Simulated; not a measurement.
# By hand: surface energy of the Y(0001) slab, the mean of its two faces

We look at the surface energy of the Y(0001) slab, the mean of its two faces. Reaction: 16 Y (hcp) → cell A.

A: a slab of Y (hcp, P6₃/mmc) cut along (0001), 16 atoms, hexagonal cell of 3.65 Å (11.6 Å²), symmetry P-3m1 within 0.02 Å, 42.6 Å thick under 16 Å of vacuum, in-plane vectors held at the crystal's; planes from bottom to top: Y × 16; all atoms within 0.5 Å of the crystal's sites, in a cell too small to show a reconstruction; spin state with PBE: run without spin.

Method: PAW, neutral cells at 0 K with nuclei at rest, on structures from PBE. The program runs with its default PAW set. A dispersion term (D3(BJ), or D4 for r2SCAN) was computed beside these levels and is taken off wherever the name lacks it.

Total energies of the cells in eV, at zero smearing width. They compare only within one column; the weights balance every element.

```json
[
 {"cell": "A: Y(0001) slab", "atoms": "16", "weight": "+1", "PBE": "-61577.26406"},
 {"cell": "Y (hcp)", "atoms": "2", "weight": "−8", "PBE": "-7697.33887"}
]
```

PBE: (-61577.26406) − 8 × (-7697.33887) = 1.4469 eV; dividing by 2 × 11.553 Å² and converting at 16.022 J/m² per eV/Å² gives 1.00 J/m².
